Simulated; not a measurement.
Take ZnCu2SnS4 (space group I-4, No. 82) as the base.

```
CELL_PARAMETERS angstrom
     -2.68686     2.68686     5.37741
      2.68686    -2.68686     5.37741
      2.68686     2.68686    -5.37741
ATOMIC_POSITIONS crystal
  Cu 0.00000 0.00000 0.00000
  Cu 0.75000 0.25000 0.50000
  Zn 0.25000 0.75000 0.50000
  Sn 0.50000 0.50000 0.00000
  S  0.37036 0.89854 0.00905
  S  0.10146 0.11050 0.47182
  S  0.88950 0.36131 0.99095
  S  0.63869 0.62964 0.52818
```

Cartesian axes are those of the cell as printed.

Computed with PBEsol, spin-orbit coupling left out.

Perturbation: a pure shear with ε_xz = ε_zx = 0.0080; the atoms relax in the strained cell.

Problem. Predict the stress tensor and what it implies for the stiffness.

Solution. Stress of the strained cell less that of the base (GPa, compression positive):
```
   0.00    0.00   -0.71
   0.00    0.00    0.00
  -0.71    0.00    0.00
```

Then −Δσ/γ with γ = 2ε = 0.0160 gives relaxed-ion elastic constants: C55 ≈ 44 GPa.

Whether these cells are dynamically stable was not tested. All final runs are without spin polarisation.
